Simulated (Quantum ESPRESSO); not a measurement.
# Variants of one calculation on a sheet of ZrS2 (3 atoms in the cell)

```xyz
3
Lattice="3.6250 0.0000 0.0000 -1.8125 3.1393 0.0000 0.0000 0.0000 16.9473" Properties=species:S:1:pos:R:3 pbc="T T T"
Zr     0.0244     0.0215     8.4691
S      0.0016     2.1234     9.9850
S      1.7865     0.9944     6.9669
```

Base run A: PBE, GBRV 1.5 ultrasoft (PBE) pseudopotentials run with Quantum ESPRESSO, self-consistent single point.

Its settings: ecutwfc = 40 Ry; ecutrho = 320 Ry; occupations = smearing; smearing = fd; degauss = 0.0073499 Ry; potentials = {Zr: zr_pbe_v1.uspp.F.UPF, S: s_pbe_v1.4.uspp.F.UPF}; K_POINTS = automatic 9 9 1 0 0 0; conv_thr = 1e-11 Ry; mixing_beta = 0.3.

The starting cell was generated: these elements placed on a structure prototype, without a prior relaxation; it need not be a known phase or ordering of this composition. Its atoms were displaced at random.

ΔF is the free energy per atom less that of run A. A dash stands where there is no value to compare (another energy zero or no entropy term, no result, no spin, no clean gap, or a mesh too coarse for one). Total energies depend on the potentials, the functional and any Hubbard or dispersion term, so they are compared only between runs that share all of them.

Run A gave: largest force (eV/Å) 0.484; gap on the mesh (eV) 0.897; k-points 41.

Runs:
- B: HUBBARD: default → atomic; U Zr-4d 3 eV [PBE+U]
- C: K_POINTS: automatic 9 9 1 0 0 0 → automatic 2 2 1 0 0 0
- D: K_POINTS: automatic 9 9 1 0 0 0 → automatic 9 9 1 1 1 0
- E: nosym: default → true
- F: input_dft: default → pw91 [PW91]
- G: vdw_corr: default → grimme-d2 [PBE-D2]
- H: degauss: 0.0073499 Ry → 0.0018375 Ry
- I: ecutwfc: 40 Ry → 55 Ry; ecutrho: 320 Ry → 330 Ry; pseudopotentials: {Zr: zr_pbe_v1.uspp.F.UPF, S: s_pbe_v1.4.uspp.F.UPF} → {Zr: Zr.pbe-spn-rrkjus_psl.1.0.0.UPF, S: S.pbe-n-rrkjus_psl.1.0.0.UPF}
- J: diagonalization: default → rmm-paro
- K: tstress: true → default; ecutwfc: 40 Ry → 70 Ry; ecutrho: 320 Ry → default; pseudopotentials: {Zr: zr_pbe_v1.uspp.F.UPF, S: s_pbe_v1.4.uspp.F.UPF} → {Zr: Zr.upf, S: S.upf}; K_POINTS: automatic 9 9 1 0 0 0 → automatic 4 4 1 0 0 0; input_dft: default → pbe0; nqx1, nqx2, nqx3: default → 1 [PBE0; the exchange is sampled at a single q-point, too few for so small a cell, so the force and gap are not converged PBE0 values]
- L: use_all_frac: default → true

Question: What does run G change against A?

Answer: The largest force goes from 0.484 to 0.516 eV/Å and the gap on the mesh stays at 0.897 eV.

Question: What does run B change against A?

Answer: The largest force goes from 0.484 to 0.425 eV/Å and the gap on the mesh goes from 0.897 to 1.229 eV.

```csv
run,ΔF (meV/atom),largest force (eV/Å),gap on the mesh (eV),k-points
A,0.00,0.484,0.897,41
B,–,0.425,1.229,41
C,330.5,0.991,0.664,4
D,-0.38,0.482,0.955,123
E,0.00,0.484,0.897,41
F,–,0.494,0.890,41
G,–,0.516,0.897,41
H,0.06,0.486,0.896,41
I,–,0.458,0.890,41
J,0.00,0.484,0.897,41
K,–,0.892,2.725,10
L,0.00,0.484,0.897,41
```
